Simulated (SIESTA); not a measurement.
A self-consistent single point of BaTiO₃ (P4mm, 5 atoms in the cell) with SIESTA.

Method of the run: GGA PBE, numerical atomic orbitals TZDP, PseudoDojo PBE standard norm-conserving potentials (rewritten from UPF to PSML) (SIESTA).

```
BaTiO3
1.0
    3.97005     0.00000     0.00000
    0.00000     3.97005     0.00000
    0.00000     0.00000     4.01980
Ba Ti O
1 1 3
Direct
  0.00000   0.00000   0.01244
  0.50000   0.50000   0.51300
  0.50000   0.50000   0.97700
  0.00000   0.50000   0.48700
  0.50000   0.00000   0.48700
```

Reference input (self-consistent single point, DFT, GGA PBE, numerical atomic orbitals DZP, PseudoDojo PBE standard norm-conserving potentials (rewritten from UPF to PSML)): XC.functional = GGA; XC.authors = PBE; potentials = PseudoDojo PBE standard; PAO.BasisSize = DZP; PAO.EnergyShift = 0.005 Ry; MeshCutoff = 400 Ry; kgrid.MonkhorstPack = 2 2 2; OccupationFunction = FD; ElectronicTemperature = 232.09 K; MaxSCFIterations = 150; SCF.Mixer.Method = Pulay; SCF.Mixer.Weight = 0.2. This run's input differs from it in these lines:

```diff
@@ -28,3 +28,3 @@
 XC.authors                   PBE
-PAO.BasisSize                DZP
+PAO.BasisSize                TZDP
 PAO.EnergyShift              0.005 Ry
```

Log, with long lists cut:

```
reinit: Reading from file input.fdf

reinit: System Name: BaTiO3
reinit: System Label: siesta

POLgen: Polarization orbital for state 2p
Split-norm parameter is too small, (degenerate 2nd zeta):   0.150000
stopping program
stopping program

Stopping Program from Node:    0
Stopping Program from Node:    0
```

The program stopped while it generated the basis, before any SCF iteration. TZDP asks for two polarization zetas where DZP asks for one, and for the polarization orbital of oxygen's 2p state the second zeta was refused as degenerate at a split norm of 0.15.

The starting cell has typed, rounded lattice constants, without a prior relaxation at this level. Its lattice was rescaled by up to half a per cent. One atom was moved a little off its site on purpose.
